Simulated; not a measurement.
# Amorphous C₆₀H₁₆

Preparation: random packing, a CHGNet melt and quench, and a DFT relaxation. The hot cell started wider than the set density and was brought back towards it in steps. It is the lowest in DFT energy of 2 quenches. It is a model cell: composition and starting density were chosen by hand, and all elements were melted together. The geometry includes D3(BJ) dispersion. It was annealed in between by ab initio MD, 121 steps of 0.5 fs from 1925 K.

Methods: PBE-D3(BJ), scalar-relativistic without spin-orbit coupling; r2SCAN, scalar-relativistic without spin-orbit coupling; HSE06-D3(BJ), scalar-relativistic without spin-orbit coupling. Geometry, pressure, stress and energy are those of the PBE run. Its sampling: a 2×2×2 Γ-centred mesh; Fermi-Dirac width 0.05 eV; no spin polarisation. Other functionals are single points at the zone centre (r2SCAN at 500 eV; exact exchange cut at the cell's faces), free to take moments where seeds were set.

```yaml
number_of_atoms_in_the_cell: 76
Density (volume relaxed, with D3(BJ)): 1.92 g/cm^3
volume_per_atom: 8.37 Å³
Pressure on a 2×2×2 Γ-centred mesh: 0.07 GPa
Largest force and stress component on that mesh (the relaxation ran on one k-point at (1/4, 1/4, 1/4)): 0.36 eV/Å and 0.4 GPa
Energy relative to graphite + CH4 gas (lowest mix at this level among the phases computed, not always the ambient ones): 0.461 eV/atom
Gap on a 2×2×2 Γ-centred mesh (PBE): 0.73 eV
Gap at the zone centre (PBE): 0.71 eV
Level spacing at the Fermi energy at the zone centre (r2SCAN, a state with unpaired spins): 0.76 eV
Level spacing at the Fermi energy at the zone centre (HSE06, a state with unpaired spins): 1.25 eV
```

Cut-offs for bonds: C-C 1.74 Å, C-H 1.30 Å, H-H 0.90 Å.

```
Property                                              Result
----------------------  ------------------------------------
Mean coordination of C  3.07 (2 with 2, 52 with 3, 6 with 4)
Mean coordination of H                      1.00 (16 with 1)
Mean C-C bond           1.452 Å (spread 0.073 Å, 84 counted)
Mean C-H bond           1.093 Å (spread 0.009 Å, 16 counted)
```

Its density started from a set value of 1.87 g/cm³. The simulated quench (nominally 640 K/ps over its main leg) is rapid and tends to freeze in more defects than a deposited or slowly cooled glass has. A cell of this size samples the disorder only roughly. Volume and shape were free in the relaxation. On a 2×2×2 Γ-centred mesh force components of up to 0.36 eV/Å stay, since the relaxation ran on one k-point at (1/4, 1/4, 1/4).
